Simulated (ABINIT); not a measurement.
# Worked example: self-consistent single point of SiGe (P6_3mc, 4 atoms in the cell) in ABINIT

Method: PBEsol, norm-conserving pseudopotentials (PseudoDojo nc-sr-04 PBEsol standard) (plane waves; ABINIT).

The input file:

```
# SiGe, PseudoDojo nc-sr-04 PBEsol standard
pp_dirpath "./"
pseudos "Si.upf, Ge.upf"
acell 3*1.0
rprim
         7.3783412897   -0.0000000284    0.0000000000
        -3.6891706203    6.3898310089    0.0000000000
         0.0000000000    0.0000000000   12.1902074902
natom 4
ntypat 2
znucl 14 32
typat 1 1 2 2
xred
         0.6666666667    0.3333333333    0.8746100000
         0.3333333333    0.6666666667    0.3746100000
         0.6666666667    0.3333333333    0.5003900000
         0.3333333333    0.6666666667    0.0003900000
ecut 39
occopt 3
tsmear 0.00073499
nband 24
kptopt 1
ngkpt 10 10 5
nshiftk 1
shiftk 0 0 0
nstep 60
toldfe 1.0e-09
prtwf 0
prtden 0
prtvol 1
enunit 2
```

Output (repeated stretches shortened):

```
 Symmetries : space group P6_3 m c (#186); Bravais hP (primitive hexag.)

 -outvars: echo values of preprocessed input variables --------
            acell      1.0000000000E+00  1.0000000000E+00  1.0000000000E+00 Bohr
             ecut      3.90000000E+01 Hartree
           enunit           2
              ixc     -116133
         kptrlatt       10    0    0      0   10    0      0    0    5
          kptrlen      6.09510375E+01
            natom           4
            nband          24
            ngfft          45      45      72
             nkpt          42
            nstep          60
             nsym          12
           ntypat           2
           occopt           3
            rprim      7.3783412897E+00 -2.8400000000E-08  0.0000000000E+00
                      -3.6891706203E+00  6.3898310089E+00  0.0000000000E+00
                       0.0000000000E+00  0.0000000000E+00  1.2190207490E+01
          spgroup         186
           toldfe      1.00000000E-09 Hartree
           tsmear      7.34990000E-04 Hartree
            typat      1  1  2  2
             xred      6.6666666667E-01  3.3333333333E-01  8.7461000000E-01
                       3.3333333333E-01  6.6666666667E-01  3.7461000000E-01
                       6.6666666667E-01  3.3333333333E-01  5.0039000000E-01
                       3.3333333333E-01  6.6666666667E-01  3.9000000000E-04
            znucl       14.00000   32.00000

== DATASET  1 ==================================================================

 Real(R)+Recip(G) space primitive vectors, cartesian coordinates (Bohr,Bohr^-1):
 R(1)=  7.3783413 -0.0000000  0.0000000  G(1)=  0.1355318  0.0782493  0.0000000
 R(2)= -3.6891706  6.3898310  0.0000000  G(2)=  0.0000000  0.1564987  0.0000000
 R(3)=  0.0000000  0.0000000 12.1902075  G(3)=  0.0000000  0.0000000  0.0820331
 Unit cell volume ucvol=  5.7472384E+02 bohr^3
 Angles (23,13,12)=  9.00000000E+01  9.00000000E+01  1.20000000E+02 degrees

 getcut: wavevector=  0.0000  0.0000  0.0000  ngfft=  45  45  72
         ecut(hartree)=     39.000   => boxcut(ratio)=   2.10099

12 -116133 2 -1 1510                          pspcod,pspxc,lmax,lloc,mmax
     nproj     2     2     2

12 -116133 2 -1 1560                          pspcod,pspxc,lmax,lloc,mmax
     nproj     2     2     2

   2.78871848E+03                                ecore*ucvol(ha*bohr**3)

_setup2: Arith. and geom. avg. npw (full set) are    6686.094    6686.084

--- !BeginCycle
solver: {iscf: 7, nstep: 60, nline: 4, wfoptalg: 0, }
tolerances: {toldfe: 1.00E-09, }
...

     iter   Etot(hartree)      deltaE(h)  residm     vres2
 ETOT  1  -183.52072827969    -1.835E+02 9.467E-01 8.497E+02
 ETOT  2  -186.63523758136    -3.115E+00 3.825E-02 1.482E+03
 ETOT  3  -186.81920129913    -1.840E-01 3.193E-02 2.794E+02
 ETOT  4  -186.85858914794    -3.939E-02 7.969E-03 2.427E+01
 ETOT  5  -186.86208712741    -3.498E-03 2.507E-03 9.785E-01
 ETOT  6  -186.86223295801    -1.458E-04 2.329E-03 7.210E-02
 ETOT  7  -186.86224435586    -1.140E-05 1.191E-03 1.593E-04
 ETOT  8  -186.86224437635    -2.049E-08 1.318E-03 8.173E-06
 ETOT  9  -186.86224437344     2.912E-09 6.589E-04 2.514E-05
 ETOT 10  -186.86224437727    -3.831E-09 5.852E-04 1.445E-09
 ETOT 11  -186.86224437728    -8.328E-12 2.552E-04 5.323E-11
 ETOT 12  -186.86224437728    -2.558E-13 2.072E-04 6.314E-12

 At SCF step   12, etot is converged :
  for the second time, diff in etot=  2.558E-13 < toldfe=  1.000E-09

 Cartesian components of stress tensor (hartree/bohr^3)
  sigma(1 1)=  9.42013639E-06  sigma(3 2)=  0.00000000E+00
  sigma(2 2)=  9.42013632E-06  sigma(3 1)=  0.00000000E+00
  sigma(3 3)=  1.19423098E-05  sigma(2 1)=  5.96860722E-14

 ----iterations are completed or convergence reached----

 reduced coordinates (array xred) for    4 atoms
       0.666666666667      0.333333333333      0.874610000000
       0.333333333333      0.666666666667      0.374610000000
       0.666666666667      0.333333333333      0.500390000000
       0.333333333333      0.666666666667      0.000390000000
 cartesian forces (eV/Angstrom) at end:
    1     -0.00000000000000    -0.00000000000000    -0.01154960532655
    2     -0.00000000000000     0.00000000000000    -0.01154960532655
    3      0.00000000000000     0.00000000000000     0.01154960532655
    4     -0.00000000000000    -0.00000000000000     0.01154960532655
 frms,max,avg= 6.6681677E-03 1.1549605E-02   0.000E+00  0.000E+00  5.576E-05 e/A
 length scales=  1.000000000000  1.000000000000  1.000000000000 bohr
              =  0.529177208590  0.529177208590  0.529177208590 angstroms
 Fermi (or HOMO) energy (hartree) =   0.17015   Average Vxc (hartree)=  -0.36254
 Eigenvalues (hartree) for nkpt=  42  k points:
 kpt#   1, nband= 24, wtk=  0.00200, kpt=  0.0000  0.0000  0.0000 (reduced coord)
  -0.74059   -0.74059   -0.74047   -0.74047   -0.74036   -0.74036   -0.73955   -0.73955
  -0.73941   -0.73941   -0.30104   -0.22204   -0.11117    0.10589    0.10589    0.15254
   0.16386    0.16386    0.17837    0.21692    0.23865    0.23865    0.26114    0.32080
      occupation numbers for kpt#   1
   2.00000    2.00000    2.00000    2.00000    2.00000    2.00000    2.00000    2.00000
   2.00000    2.00000    2.00000    2.00000    2.00000    2.00000    2.00000    2.00000
   1.99962    1.99962    0.00003    0.00000    0.00000    0.00000    0.00000    0.00000
 prteigrs : prtvol=0 or 1, do not print more k-points.

 Fermi (or HOMO) energy (eV) =   4.63010   Average Vxc (eV)=  -9.86534
 Eigenvalues (   eV  ) for nkpt=  42  k points:
 kpt#   1, nband= 24, wtk=  0.00200, kpt=  0.0000  0.0000  0.0000 (reduced coord)
 -20.15260  -20.15258  -20.14920  -20.14920  -20.14636  -20.14636  -20.12413  -20.12413
 -20.12034  -20.12034   -8.19168   -6.04189   -3.02505    2.88136    2.88136    4.15070
   4.45899    4.45899    4.85373    5.90257    6.49408    6.49408    7.10591    8.72934
 prteigrs : prtvol=0 or 1, do not print more k-points.

--- !EnergyTerms
comment             : Components of total free energy in Hartree
kinetic             :  1.36974913217832E+02
hartree             :  6.09086174246755E+01
xc                  : -4.62625193164069E+01
Ewald energy        : -1.01283679594739E+02
psp_core            :  4.85227566240817E+00
local_psp           : -1.49007842798455E+02
non_local_psp       : -9.30440089494777E+01
internal            : -1.86862244354163E+02
'-kT*entropy'       : -2.31191781150784E-08
total_energy        : -1.86862244377282E+02
total_energy_eV     : -5.08478026069135E+03
band_energy         : -1.54670086810648E+01
...

-Cartesian components of stress tensor (GPa)         [Pressure= -3.0188E-01 GPa]
- sigma(1 1)=  2.77149935E-01  sigma(3 2)=  0.00000000E+00
- sigma(2 2)=  2.77149932E-01  sigma(3 1)=  0.00000000E+00
- sigma(3 3)=  3.51354825E-01  sigma(2 1)=  1.75602457E-09

 Calculation completed.
```

The run converged in 12 iterations.

The starting cell comes from a database of computed structures (which also holds hypothetical and non-ambient phases and stackings), without a prior relaxation at this level.

Cost on one core of a shared machine: roughly 7 min.
